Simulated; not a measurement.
## ZnS: energy against strain

ZnS (wurtzite, P6_3mc, 20.185 Å³/atom at rest, c along z) under a strain ε along a direction in the basal plane (axis x), the other axes held. PBE in a plane-wave DFT program (PAW, default set), 420 eV, 10×10×5 Γ-centred mesh, Fermi-Dirac smearing 0.05 eV; ions are relaxed within the symmetry of each cell.

Here s stands for strain and y for E less E0.

| strain (%) | E less E0 (meV/atom) |
|---|---|
| -1.20 | 1.05 |
| -0.60 | 0.26 |
| 0.00 | 0.00 |
| 0.60 | 0.26 |
| 1.20 | 1.03 |
| 3.00 | ? |

The 5 complete rows are fitted with a parabola, y against s. Least squares gives y = 0.000 - 0.0067·s + 0.7222·s². Residuals (row less fit): 0.002, -0.004, 0.000, 0.004, -0.002; standard error 0.004 (degrees of freedom: 2). Twice the quadratic coefficient over the volume, 2 × 0.7222 meV × 10⁴ × 0.1602 / 20.185 Å³, is the elastic constant C11 = 115 ± 0.5 GPa.

Question: Estimate the missing y (s = 3.00); what did the run itself give?

Answer: y = 0.000 - 0.0067 × 3.0 + 0.7222 × 3.0² = 6.480 meV/atom. The calculation gives 6.27 meV/atom, 0.210 meV/atom below the prediction (3.3 % of the range of y in the table). The row lies outside the fitted rows, so this is an extrapolation. The fitted rows scatter only by rounding.

One order more, fitted to all 11 runs of the series, follows each within 0.01, so the miss is the next term of a smooth law. ZnS is here the high-temperature form. Rows are the converged runs of the series near zero and its far end; series whose fitted rows scatter by over a few per cent of the range, as at a crossing or softening among them, aren't shown in this form. Most that stay on the fit to the last digits aren't either.
